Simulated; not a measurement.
Consider the energy of one form of BeS over another. The value is E(A) − E(B), in meV per atom.

A: BeS (rock salt, Fm-3m), 2 atoms in the cell; this is a structure built by hand that this text hasn't matched to a measured one, k-point mesh 14×14×14 on the run's own vectors.
```xyz
2
Lattice="0.0000 2.3145 2.3145 2.3145 0.0000 2.3145 2.3145 2.3145 0.0000" Properties=species:S:1:pos:R:3 pbc="T T T"
Be     0.0000     0.0000     0.0000
S      2.3145     2.3145     2.3145
```

B: BeS (wurtzite, P6₃mc), 4 atoms in the cell; this is a structure built by hand that this text hasn't matched to a measured one, k-point mesh 12×12×6 on the run's own vectors.
```xyz
4
Lattice="3.4393 0.0000 0.0000 -1.7197 2.9786 0.0000 0.0000 0.0000 5.6672" Properties=species:S:1:pos:R:3 pbc="T T T"
Be     0.0000     1.9857    -0.0025
S      1.7197     0.9929     0.7109
Be     1.7197     0.9929     2.8311
S      0.0000     1.9857     3.5445
```

Plane-wave PAW calculations with the program, its default PAW set, cutoff 420 eV. The structures are at rest with PBE; other levels are single points on them. HSE06 runs on coarser k-point meshes, mended by the PBE difference between the two meshes. Neutral cells; Fermi-Dirac smearing of at most 0.05 eV in the solids, energies taken to zero width. The lattices are those relaxed with PBE, so at other levels the solids can be strained, which adds to the spread. A dispersion term (D3(BJ), or D4 for r2SCAN) was computed beside these levels and is taken off wherever the name lacks it. Static lattices, no vibrational contributions. No phonons were computed, so the higher form may be unstable once its symmetry is let go.

Problem. What value does PBE give?

Solution. 556 meV/atom for A less B, so BeS (wurtzite, P6₃mc) (B) lies lower.

Problem. List the value at the remaining levels and say how far they part.

Solution. 
```csv
Functional,value (meV/atom),less PBE
HSE06,599,43
```

The levels span 43 meV/atom, from PBE (556) to HSE06 (599).
